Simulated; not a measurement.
Unnamed-code run on CsBr (P4mm, 2 atoms in the cell): self-consistent single point.

Method of the run: PBE (plane waves, PAW; the unnamed code).

The change in words: 1 x 1 x 1 supercell, one Cs atom moved by 0.02 angstrom along z. Reference geometry:
```xyz
2
Lattice="4.2686 0.0000 0.0000 0.0000 4.2686 0.0000 0.0000 0.0000 4.2686" Properties=species:S:1:pos:R:3 pbc="T T T"
Cs     0.0000     0.0000     0.0000
Br     2.1343     2.1343     2.1343
```

Reference input (self-consistent single point, DFT, PBE, plane waves, default PAW files): basis.ecutwfc = 420 eV; kpoints.mp_grid.grid = 6 6 6; hamiltonian.xc = pbe; hamiltonian.pseudopotentials = {kind: paw} (the program's default PAW files); scf.occupations.method = fermi_dirac; scf.occupations.width = 0.02 eV. This run's input differs from it in these lines:

```diff
@@ -7,3 +7,3 @@
   atoms:
-    - { symbol: Cs, position: [0.000000, 0.000000, 0.000000] }
+    - { symbol: Cs, position: [0.000000, 0.000000, 0.004685] }
     - { symbol: Br, position: [0.500000, 0.500000, 0.500000] }
```

The program printed (abridged):

```
SCF iter   1: F=—  HF=-8457.457206 eV  |F-HF|=—  |Δ(HF+E_count)|=         —  Δρ=3.15e-4  dr2=7.43e-5  ethr=1.77e-3  ⟨swp⟩=8.2  Hψ=3486  notcnv=0
all-band conjugate gradients solve this SCF's bands
preconditioner: auto → Resta (q_TF=auto, 2.096 Å⁻¹)
SCF iter   2: F=—  HF=-8457.457629 eV  |F-HF|=—  |Δ(HF+E_count)|=   4.23e-4  Δρ=2.23e-4  dr2=5.34e-5  ethr=4.64e-7  ⟨swp⟩=3.2  Hψ=1480  notcnv=0
   [... lines left out ...]
SCF iter   4: F=—  HF=-8457.457754 eV  |F-HF|=—  |Δ(HF+E_count)|=   8.76e-6  Δρ=5.26e-5  dr2=3.02e-6  ethr=4.28e-8  ⟨swp⟩=2.2  Hψ=738  notcnv=0
iter 5 did not close the SCF: its close was put off for the readings that it lacked (scf_convergence_deferred on its scf_iter line)
SCF iter   5: F=-8457.457753 eV  HF=-8457.457753 eV  |F-HF|=1.38e-9  |Δ(HF+E_count)|=   6.57e-7  Δρ=3.61e-6  dr2=1.38e-8  ethr=1.89e-8  ⟨swp⟩=2.0  Hψ=728  notcnv=0
SCF iter   6: F=-8457.457753 eV  HF=-8457.457753 eV  |F-HF|=2.42e-10  |Δ(HF+E_count)|=   9.02e-9  Δρ=5.94e-7  dr2=5.28e-10  ethr=8.60e-11  ⟨swp⟩=3.0  Hψ=1914  notcnv=0
SCF 1 converged in 6 iterations: F = -8457.457753 eV  dr2 = 5.28e-10
Free energy (F): -8457.457753 eV
Internal energy: -8457.457753 eV  (E = F + TS)
E sigma→0 (E₀):  -8457.457753 eV
Fermi energy:    5.510302 eV
--- Forces (eV/Å), atoms counted from 1 ---
  atom   1  Cs     0.00000000     0.00000000    -0.01884749
  atom   2  Br     0.00000000     0.00000000     0.01884870
--- Stress (GPa, compression-positive) ---
        1.273696       0.000000       0.000000
        0.000000       1.273696       0.000000
        0.000000       0.000000       1.272607
  P = ⅓ Tr σ = 1.2733 GPa (12.733 kbar)
  The stress holds the Pulay correction. Without it, at fixed plane waves, as pw.x and ABINIT print it: P = 1.2690 GPa
```

The run converged in 6 iterations. Against the reference run the free energy stays essentially unchanged (within 1 meV/atom), the pressure stays at 1.27 GPa, the largest force goes from 0.000 to 0.019 eV/Å and the gap on the mesh stays at 4.575 eV.

The starting cell has typed, rounded lattice constants, without a prior relaxation at this level. Its lattice was rescaled by up to half a per cent. For this run, on top of that: 1 x 1 x 1 supercell, one Cs atom moved by 0.02 angstrom along z. The unnamed code's pressure includes its estimate of the finite-basis (Pulay) stress.

Keys are those of the unnamed code.
